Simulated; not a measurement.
# A computed series for MoSi2: response to strain

Start from MoSi$_{2}$ (space group I4/mmm, No. 139; a = 3.190 Å, c = 7.822 Å; relaxed with 0.1 eV smearing). Axes: x, y, z lie along a, b, c of the conventional cell.

Strains are applied to the cell and any free atomic positions relax.

Method: PBEsol, no spin-orbit coupling.

Candidates:
(a) uniaxial strain ε_zz = +2.00 %
(b) uniaxial strain ε_zz = −1.00 %
(c) uniaxial strain ε_zz = −2.50 %

Notes on the quantities. energy relative to the base: free energy F.

Question: Order them by energy relative to the base, highest first.

Answer: (c) uniaxial strain ε_zz = −2.50 % (+14 meV/atom), (a) uniaxial strain ε_zz = +2.00 % (+8.1 meV/atom), (b) uniaxial strain ε_zz = −1.00 % (+2.2 meV/atom)

Whether these cells are dynamically stable was not tested. The final runs are not spin-polarised.
